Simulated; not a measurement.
Formation energy of the localised charge states of P_Mg+V_O in rock-salt MgO (start: the Mg site; O 2.13 Å away; 64-site cell, 2×2×2 shifted sampling) against the Fermi level, O-rich (Δμ(Mg) = -5.37 eV, Δμ(O) = 0.00 eV, Δμ(P) = -6.72 eV, bounded by P2O5 (Pnma); only phases computed here count, gases as isolated molecules at 0 K). The numbers are results of PBE, PAW (plane waves to 420 eV), not measurements.

Charges with a result: +2, +1, 0, −1. Others weren't obtained, and one of them could lie lower, also by skipping a charge.

Details: 64-site cell; 2×2×2 shifted k-points; host gap 4.46 eV; charged states image-corrected; only low-spin starts were run (0 μB for +1 and −1, 1 μB for +2 and 0), so a higher-spin state could lie lower; not converged in cell size; flagged in the runs: a strain field that reaches the edge of the cell.

| E_F − E_VBM (eV) | q = +2 | q = +1 | q = 0 | q = −1 |
|---|---|---|---|---|
| 0.00 | 7.96 | 9.92 | 13.39 | 16.36 |
| 0.56 | 9.07 | 10.47 | 13.39 | 15.80 |
| 1.12 | 10.19 | 11.03 | 13.39 | 15.25 |
| 1.67 | 11.31 | 11.59 | 13.39 | 14.69 |
| 2.23 | 12.42 | 12.15 | 13.39 | 14.13 |
| 2.79 | 13.54 | 12.71 | 13.39 | 13.57 |
| 3.35 | 14.65 | 13.26 | 13.39 | 13.01 |
| 3.90 | 15.77 | 13.82 | 13.39 | 12.46 |
| 4.46 | 16.88 | 14.38 | 13.39 | 11.90 |

Crossings of the lowest lines: (+2/+1) at 1.96 eV; (+1/−1) at 3.22 eV.
